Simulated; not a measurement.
## CsSnI3: pressure series

The reference is CsSnI$_{3}$ in the cubic perovskite structure (space group Pm-3m, No. 221; a = 6.271 Å).

Cell and atoms are relaxed at each pressure.

All numbers come from DFT with PBE, PAW potentials and a 420 eV plane-wave cutoff, no spin-orbit coupling.

```json
[
 {"case": "base", "lattice parameter a": "6.271 Å", "band gap": "0.45 eV"},
 {"case": "pressure −2 GPa", "lattice parameter a": "6.745 Å", "band gap": "1.15 eV"},
 {"case": "pressure −1 GPa", "lattice parameter a": "6.452 Å", "band gap": "0.78 eV"},
 {"case": "pressure 3 GPa", "lattice parameter a": "5.996 Å", "band gap": "zero"},
 {"case": "pressure 7 GPa", "lattice parameter a": "5.776 Å", "band gap": "zero"},
 {"case": "pressure 15 GPa", "lattice parameter a": "5.513 Å", "band gap": "zero"},
 {"case": "pressure 30 GPa", "lattice parameter a": "___", "band gap": "zero"},
 {"case": "pressure 50 GPa", "lattice parameter a": "5.021 Å", "band gap": "zero"},
 {"case": "pressure 75 GPa", "lattice parameter a": "4.843 Å", "band gap": "zero"},
 {"case": "pressure 100 GPa", "lattice parameter a": "4.713 Å", "band gap": "zero"}
]
```

**Question.** Fill in the withheld entries from the trend.

**Answer.** 
- pressure 30 GPa, lattice parameter a: 5.236 Å

A case with no gap was solved on a k-mesh chosen for an insulator, which is coarse for it. Spin-orbit coupling, missing from the scalar runs, can matter with I. Load acts through the strain it causes; cell and atoms are relaxed under it. Whether these cells are dynamically stable was not tested. No other phases were tried under pressure. The final runs are not spin-polarised. Many cubic perovskites are stable only at high temperature; tilts and polar distortions were not tested. A zero or small gap of CsSnI3 under pressure 3 GPa, CsSnI3 under pressure 7 GPa, CsSnI3 under pressure 15 GPa and CsSnI3 under pressure 30 GPa can be the functional's error rather than a property of the material.
